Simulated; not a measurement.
LiNbO3: pressure 3 GPa

Start from LiNbO3 in its paraelectric high-temperature phase (space group R-3c, No. 167; a = 5.185 Å, c = 13.689 Å (hexagonal axes)), not the polar R3c phase that is stable at room temperature.

It is then changed as follows: cell and atoms relaxed at a pressure of 3 GPa.

Level of theory: r2SCAN/PAW, no SOC. k-mesh 8×8×8 (Γ-centred); smearing 0.05 eV (Fermi–Dirac).

| quantity | base | changed | shift |
|---|---|---|---|
| volume per atom | 10.62 Å³ | 10.43 Å³ | -0.19 Å³ |
| density | 4.62 g/cm³ | 4.71 g/cm³ | +0.084 g/cm³ |
| lattice parameter a | 9.798 bohr | 9.737 bohr | -0.0602 bohr |
| enthalpy H = E + PV relative to the base's energy | – | +0.20 eV/atom | – |
| band gap | 2.97 eV | 3.04 eV | +0.07 eV |
| smallest direct gap | 3.09 eV | 3.13 eV | +0.04 eV |
| valley order (the lowest conduction-band minima on the path, energy above the VBM, named in the base's zone) | F (1/2, 0, 1/2) 2.97 eV; Γ 3.02 eV | F (1/2, 0, 1/2) 3.04 eV; Γ 3.10 eV | – |

Final structure:

```
CELL_PARAMETERS angstrom
      2.57641     1.48749     4.53696
     -2.57641     1.48749     4.53696
      0.00000    -2.97498     4.53696
ATOMIC_POSITIONS crystal
  Li 0.75000 0.75000 0.75000
  Li 0.25000 0.25000 0.25000
  Nb 0.00000 0.00000 0.00000
  Nb 0.50000 0.50000 0.50000
  O  0.62540 0.87460 0.25000
  O  0.37460 0.12540 0.75000
  O  0.25000 0.62540 0.87460
  O  0.75000 0.37460 0.12540
  O  0.87460 0.25000 0.62540
  O  0.12540 0.75000 0.37460
```

Load acts through the strain it causes; cell and atoms are relaxed under it. Stability against distortions was not tested.
